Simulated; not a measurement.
Seebeck coefficient (μV/K, mean over directions) of p-type HfS$_{2}$ (P-3m1) against carrier density, r2SCAN+D4 with spin-orbit coupling, rigid bands. Computed gap 1.43 eV; densities at which minority carriers matter at this gap, or further valleys turn the trend, are left out. Conductivity mass 0.89 mₑ (harmonic mean over directions), N_v = 1.7e20 cm⁻³ at 300 K.

| hole density | 300 K | 500 K |
|---|---|---|
| 1e16 cm⁻³ | 1027 | 1080 |
| 1e17 cm⁻³ | 829 | 882 |
| 1e18 cm⁻³ | 630 | 683 |
| 3e18 cm⁻³ | 536 | 589 |
| 1e19 cm⁻³ | 432 | 485 |
| 3e19 cm⁻³ | 338 | 390 |
| 1e20 cm⁻³ | 235 | (withheld) |
| 3e20 cm⁻³ | 143 | 193 |
| 1e21 cm⁻³ | (withheld) | 101 |

### Question
Fill in the missing entries.

### Answer

- 1e20 cm⁻³, 500 K: 286
- 1e21 cm⁻³, 300 K: 64

Rigid bands with a gap fixed in temperature, one relaxation time for all states, no polarons or phonon drag, and whether or not such doping can be reached. Geometry: cell and atoms relaxed with r2SCAN+D4.

Computed structure with no diffraction record at hand here (it may be known, metastable or hypothetical): HfS2 (P-3m1).
